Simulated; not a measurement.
Effect of x(Se) = 0.25, 8 atoms, Pm-3m on CdO

Take CdO in the rock salt structure (space group Fm-3m, No. 225; a = 4.7082 Å) as the base.

The other end (x = 1) is CdSe in the rock salt structure (space group Fm-3m, No. 225; a model cell, its experimental status unchecked): 22.98 Å³/atom, gap zero; this end may not be an ambient phase.

Now apply this change: a fraction x = 0.25 of the O sites is given to Se, ordered in a cell of 8 atoms (starting symmetry Pm-3m) and fully relaxed.

Computed with r2SCAN, no SOC, earlier PAW set. Settings: 7×7×7 k-points, 0.05 eV Fermi–Dirac smearing, for the changed cell.

| quantity | base | changed | shift |
|---|---|---|---|
| volume per atom | 13.05 Å³ | 15.68 Å³ | +2.638 Å³ |
| shortest interatomic distance | 2.354 Å | 2.503 Å | +0.149 Å |
| band gap (uncertain: the Fermi level lies in a band; the base alone) | 0.08 eV | 0.10 eV | +0.02 eV |
| deviation of the volume from the linear (Vegard-type) interpolation | – | +1.0 % | – |
| mean first-shell distances | – | O–Cd 2.503 Å (end compound 2.354 Å), Se–Cd 2.503 Å (end compound 2.843 Å) | – |

Cost of the whole job for the changed cell (relaxation, final SCF and bands): about 90 core-seconds (a rough figure).

These are small ordered cells, not random alloys; other orderings at the same x differ. Whether these cells are dynamically stable was not tested. The final runs are not spin-polarised. Gaps under 0.05 eV, about the width of the smearing, are given as zero. This is not the structure that CdSe has at room temperature and ambient pressure. A zero or small gap of Cd4SeO3, CdO and CdSe can be the functional's error rather than a property of the material.
